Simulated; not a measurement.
Data:

```xyz
2
Lattice="0.0000 3.2233 3.2233 3.2233 0.0000 3.2233 3.2233 3.2233 0.0000" Properties=species:S:1:pos:R:3 pbc="T T T"
Sn     0.0000     0.0000     0.0000
Sn     1.6117     1.6117     1.6117
```

All values below come from PBEsol, rigid bands (plane waves, PAW, scalar-relativistic). Condition of this run: hydrostatic pressure 2 GPa (the target of the relaxation). How the cell was made: cell and atoms relaxed with PBEsol, then loaded as said.

### Question
Is this a good metal at this level?

### Answer
No. No gap is resolved, and few carriers conduct, as in a semimetal or a zero-gap semiconductor. N(E_F) = 0.089 states/eV a cell at 300 K and the Drude plasma energy along the best axis is 0.81 eV, against 9 to 13 eV for Cu, Ag and Al at such levels.

Spin-orbit coupling is left out; it can open or close a small gap.
